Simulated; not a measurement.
A structure of (Zr,Ti)SiO4 alloy cell Ti3ZrO16Si4 (zircon start) off equilibrium:

```xyz
48
Lattice="6.4399 0.0000 5.9530 0.0094 -6.4437 -5.9633 0.0094 6.4437 -5.9633" Properties=species:S:1:pos:R:3 pbc="T T T"
Ti     0.0113     0.0000    -5.9628
Ti     3.2311    -3.2332    -2.9896
Zr    -0.0251     0.0000    -0.0058
Ti     3.2311     3.2332    -2.9895
Ti     0.0053     3.2105    -4.4698
Zr     3.2521     0.0000    -1.4902
Ti     0.0053    -3.2105    -4.4698
Ti     3.2345     0.0000    -7.4598
Si     3.1474     0.0000    -4.4749
Si     0.0126    -3.1450    -7.4692
Si     3.2874     0.0000     1.5179
Si     0.0126     3.1450    -7.4692
Si    -0.0604     0.0000    -3.0139
Si     3.2238    -3.2987     0.0099
Si     0.0983     0.0000    -8.9477
Si     3.2238     3.2987     0.0099
O      3.2211     1.9194    -7.0339
O      0.0306    -1.2337   -10.0274
O      3.2285     2.1160    -1.1185
O     -0.0328    -1.2451    -4.0694
O      4.3407     0.0000    -5.5815
O      1.2230     3.2527    -2.6022
O      4.5041     0.0000     0.4205
O      1.2230    -3.2527    -2.6022
O      6.4071     1.2451     1.8836
O      3.2284    -2.1160    -1.1185
O      6.4705     1.2337    -4.0744
O      3.2211    -1.9194    -7.0339
O      1.8948     0.0000    -5.5096
O      5.2239    -3.2060    -2.5999
O      2.0768     0.0000     0.4211
O      5.2239     3.2060    -2.5999
O      3.2151     1.2337    -3.3952
O      0.0247    -1.9194    -6.3887
O      3.2691    -5.1986    -3.3899
O      0.0079     4.3276    -6.3408
O      1.1501     0.0000    -1.9171
O      4.4523    -3.2377     1.0936
O      1.3509     0.0000    -7.9130
O      4.4523     3.2377     1.0936
O      3.2151    -1.2337    -3.3952
O      0.0079    -4.3277    -6.3408
O      3.2691     5.1986    -3.3899
O      0.0247     1.9194    -6.3887
O      2.0133     3.1910    -4.8571
O      5.3450     0.0000    -1.8882
O      2.0133    -3.1910    -4.8571
O      5.1628     0.0000     4.0365
```

Calculation: PBE (plane waves to 420 eV, PAW). Scalar-relativistic, without spin–orbit coupling; the runs are not spin-polarised. Its k-point mesh 4×3×3, Fermi–Dirac width 0.01 eV.

What forces act on the atoms (eV/Å, in the order given), and what is the pressure?


| atom | Fx | Fy | Fz |
|---|---|---|---|
| Ti1 | 0.006 | 0.000 | 0.076 |
| Ti2 | -0.027 | -0.067 | -0.039 |
| Zr3 | -0.086 | 0.000 | 0.069 |
| Ti4 | -0.027 | 0.067 | -0.039 |
| Ti5 | 0.027 | -0.067 | 0.039 |
| Zr6 | 0.086 | 0.000 | -0.069 |
| Ti7 | 0.027 | 0.067 | 0.039 |
| Ti8 | -0.006 | 0.000 | -0.076 |
| Si9 | 0.068 | 0.000 | 0.008 |
| Si10 | 0.003 | -0.048 | 0.012 |
| Si11 | -0.072 | 0.000 | -0.070 |
| Si12 | 0.003 | 0.048 | 0.012 |
| Si13 | 0.072 | 0.000 | 0.070 |
| Si14 | -0.003 | 0.048 | -0.012 |
| Si15 | -0.068 | 0.000 | -0.008 |
| Si16 | -0.003 | -0.048 | -0.012 |
| O17 | -0.002 | 0.106 | -0.057 |
| O18 | -0.010 | -0.017 | -0.113 |
| O19 | -0.003 | -0.177 | -0.099 |
| O20 | -0.004 | -0.022 | -0.026 |
| O21 | 0.225 | 0.000 | -0.051 |
| O22 | 0.042 | -0.004 | -0.074 |
| O23 | -0.018 | 0.000 | -0.113 |
| O24 | 0.042 | 0.004 | -0.074 |
| O25 | -0.004 | 0.022 | -0.026 |
| O26 | -0.003 | 0.177 | -0.099 |
| O27 | -0.010 | 0.017 | -0.113 |
| O28 | -0.002 | -0.106 | -0.057 |
| O29 | 0.097 | 0.000 | -0.028 |
| O30 | -0.022 | 0.004 | -0.082 |
| O31 | -0.105 | 0.000 | -0.187 |
| O32 | -0.022 | -0.004 | -0.082 |
| O33 | 0.010 | 0.017 | 0.113 |
| O34 | 0.002 | -0.106 | 0.057 |
| O35 | 0.004 | 0.022 | 0.026 |
| O36 | 0.003 | 0.177 | 0.099 |
| O37 | 0.105 | 0.000 | 0.187 |
| O38 | 0.022 | -0.004 | 0.082 |
| O39 | -0.097 | 0.000 | 0.028 |
| O40 | 0.022 | 0.004 | 0.082 |
| O41 | 0.010 | -0.017 | 0.113 |
| O42 | 0.003 | -0.177 | 0.099 |
| O43 | 0.004 | -0.022 | 0.026 |
| O44 | 0.002 | 0.106 | 0.057 |
| O45 | -0.042 | 0.004 | 0.074 |
| O46 | -0.225 | 0.000 | 0.051 |
| O47 | -0.042 | -0.004 | 0.074 |
| O48 | 0.018 | 0.000 | 0.113 |

Pressure: -1.17 GPa.
